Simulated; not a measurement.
System: fluorite LaH2. Method: PBE-D3(BJ) (plane waves, PAW).

Numerical settings: plane-wave cutoff 520 eV, 18×18×18 k mesh, Fermi–Dirac smearing 0.05 eV, scalar-relativistic PAW data made under PBE.

Computed at the level's own relaxed cell.

**Question.** What does this level give for the lattice parameter a?

**Answer.** 
* **lattice parameter a**: 5.601 Å

Note: the relaxation could not lower the start's symmetry, so the cell can be a saddle point above a distorted one.

Spin–orbit coupling is not included.

Computed values are for the static lattice.

It cost roughly 27 core-seconds of CPU time.
